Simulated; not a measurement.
Base system: Au in the fcc (Cu type) structure (space group Fm-3m, No. 225; a = 4.0477 Å; relaxed with 0.1 eV smearing). Axes: x, y, z lie along the cube axes.

All numbers come from LDA, without spin-orbit coupling.

Before the change:

| Item | Result |
|---|---|
| Shortest interatomic distance | 2.862 Å |

It is then changed as follows: a pure shear with ε_xy = ε_yx = 0.0029, atoms relaxed at fixed cell.

### Question
What happens to the shortest interatomic distance?

### Answer
The shortest interatomic distance drops by 0.008 Å to 2.854 Å.

### Question
How does this affect the stress?

### Answer
The stress (xx, yy, zz, yz, xz, xy; compression positive) amounts to (0.0, 0.0, 0.0, 0.0, 0.0, -0.2) GPa.

### Question
What does the calculation give for the energy relative to the base after the change?

### Answer
The energy is nearly the same.

The cells carry an imposed strain or load. No phonon test of stability was made.
